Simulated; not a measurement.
System: antifluorite K2Te. Method: PBE+SOC (PAW).

Settings: plane-wave cutoff 520 eV, PAW data made under PBE.

Computed at the level's own relaxed cell.

Give the computed equilibrium volume per atom and equilibrium lattice constant a.


equilibrium volume per atom: 46.52 Å³/atom
equilibrium lattice constant a: 8.234 Å

Note: the relaxation could not lower the start's symmetry, so the cell can be a saddle point above a distorted one.

The computed numbers hold no vibrational or temperature effects.

The program is a quantum-chemistry and plane-wave code.
